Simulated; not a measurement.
## PBE against r2SCAN: SiC, 4 layers

Base system: SiC in the zinc blende structure (space group F-43m, No. 216; a = 4.380 Å). Axes: x, y, z lie along the cube axes.

(Cell as relaxed with PBE.)

Levels (PAW): PBE (420 eV, no spin-orbit coupling); r2SCAN (500 eV, spin-orbit coupling left out).

Each level relaxes its own structure.

| base | PBE | r2SCAN |
|---|---|---|
| volume per atom | 10.50 Å³ | 10.33 Å³ |
| lattice parameter a | 4.380 Å | 4.356 Å |
| band gap | 1.37 eV | 1.71 eV |

Perturbation: a free-standing slab of 4 layers (8 atoms, 2 a layer) is cut normal to [110], with 15 Å of vacuum and the in-plane cell held at bulk.

```json
[
 {"quantity": "band gap", "PBE": "0.67 eV", "r2SCAN": "0.94 eV"},
 {"quantity": "smallest direct gap", "PBE": "0.94 eV", "r2SCAN": "1.23 eV"},
 {"quantity": "gap character", "PBE": "indirect, Z–U (67 % along) → k = (0.455, 0, 0) in the run's primitive reciprocal basis", "r2SCAN": "indirect, Z–U (67 % along) → k = (0.455, 0, 0) in the run's primitive reciprocal basis"},
 {"quantity": "shift of the gap caused by the change", "PBE": "-0.70 eV", "r2SCAN": "-0.77 eV"}
]
```

PBE's band gap lies 0.27 eV below r2SCAN's; PBE's smallest direct gap lies 0.281 eV below r2SCAN's; PBE's shift of the gap caused by the change lies 0.07 eV above r2SCAN's; the two agree on the gap character. Neither level is exact; r2SCAN is the comparison here, not a measurement.

No phonon test of stability was made. Labels are those of the standard path for the cell's own space group.
